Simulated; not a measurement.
Base system: SiO2 (space group P4_2/nmc, No. 137; a = 2.8211 Å, c = 8.6033 Å).

Perturbation: every lattice vector is stretched by 5.84 %; the atoms relax in the strained cell.

Levels (PAW): PBEsol (420 eV, no spin-orbit coupling); r2SCAN (500 eV, spin-orbit coupling left out); HSE06 (420 eV, no spin-orbit coupling).

At the geometry relaxed with PBEsol, these levels gave the following band gaps, in shuffled order: (a) 3.93 eV, (b) 5.84 eV, (c) 4.70 eV.

Q: Match each gap to its level.

A: (a) PBEsol; (b) HSE06; (c) r2SCAN.

Single-point levels were not relaxed again; they use the geometry named. The hybrid gap comes from the SCF mesh plus the semilocal run's edge points and a few special points and is an upper bound. Relaxations can't break the symmetry they start with, and stability was not tested. So far from ambient conditions the real material may have changed phase. The base is a generated model structure; SiO2 need not exist in this form.
